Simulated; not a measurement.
# WS2: axis ratio against pressure

WS2 (2H layered, P6_3/mmc, 16.485 Å³/atom at rest, c along z) under hydrostatic pressure, with the cell free. PBEsol-D3(BJ) in a plane-wave DFT program (PAW, default set), 420 eV, 12×12×3 Γ-centred mesh, Fermi-Dirac smearing 0.05 eV; ions are relaxed within the symmetry of each cell.

Here P stands for pressure and y for c/a.

| pressure (GPa) | c/a |
|---|---|
| -2.0 | 3.849 |
| -1.0 | 3.808 |
| 0.0 | 3.780 |
| 0.3 | 3.772 |
| 0.7 | 3.764 |
| 1.5 | 3.748 |
| 5.0 | ? |

Fit y of the 6 rows that show it with a straight line. Means: P -0.083333, y 3.7868. About the means, the sum of products is -0.22418 and the sum of squares of P is 7.7883; the slope is their ratio. Least squares gives y = 3.7844 - 0.02878·P. Residuals (row less fit): 0.0070, -0.0052, -0.0044, -0.0038, -0.0003, 0.0068; standard error 0.0062 (degrees of freedom: 4).

Q: Predict the withheld y at P = 5.0 from the fit, and compare with the calculation.

A: y = 3.7844 - 0.02878 × 5.0 = 3.6405. The calculation gives 3.703, 0.0625 above the prediction (42.8 % of the range of y once this row is included). The row lies outside the fitted rows, so this is an extrapolation. From the scatter of the fitted rows alone, a prediction at this place has a standard error of 0.0132, so the miss is 4.7 times that.

One order more, fitted to all 8 runs of the series, follows each within 0.004, so the miss comes from the smooth curvature of c/a with pressure, which a straight line leaves out. Other structures, which can take over under pressure, weren't tried. Rows are the converged runs of the series near zero and its far end; series whose fitted rows scatter by over a few per cent of the range, as at a crossing or softening among them, aren't shown in this form. Most that stay on the fit to the last digits aren't either.
